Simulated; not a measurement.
A computed series for Si: pressure series

Take Si (space group Ia-3, No. 206; a = 6.6016 Å) as the base.

Cell and atoms are relaxed at each pressure.

Method: DFT with PBEsol, PAW potentials and a 420 eV plane-wave cutoff, no spin-orbit coupling.

Notes on the quantities. enthalpy: H = E + PV relative to the base's energy.

```
change            shortest interatomic distance       enthalpy
----------------  -----------------------------  -------------
base                                    2.340 Å              –
pressure −2 GPa                         2.345 Å  -0.23 eV/atom
pressure −1 GPa                         2.342 Å  -0.11 eV/atom
pressure 0.3 GPa                        2.339 Å  +0.03 eV/atom
pressure 0.7 GPa                        2.338 Å  +0.08 eV/atom
pressure 1.5 GPa                              …  +0.17 eV/atom
pressure 3 GPa                          2.334 Å  +0.33 eV/atom
pressure 5 GPa                          2.329 Å  +0.55 eV/atom
pressure 7.5 GPa                              …  +0.81 eV/atom
pressure 10 GPa                               …  +1.07 eV/atom
```

Task: Some entries are withheld; estimate them.

Result: 
- pressure 1.5 GPa, shortest interatomic distance: 2.336 Å
- pressure 7.5 GPa, shortest interatomic distance: 2.310 Å
- pressure 10 GPa, shortest interatomic distance: 2.293 Å

Load acts through the strain it causes; cell and atoms are relaxed under it. No phonon test of stability was made. No other phases were tried under pressure. This is not the structure that Si has at room temperature and ambient pressure.
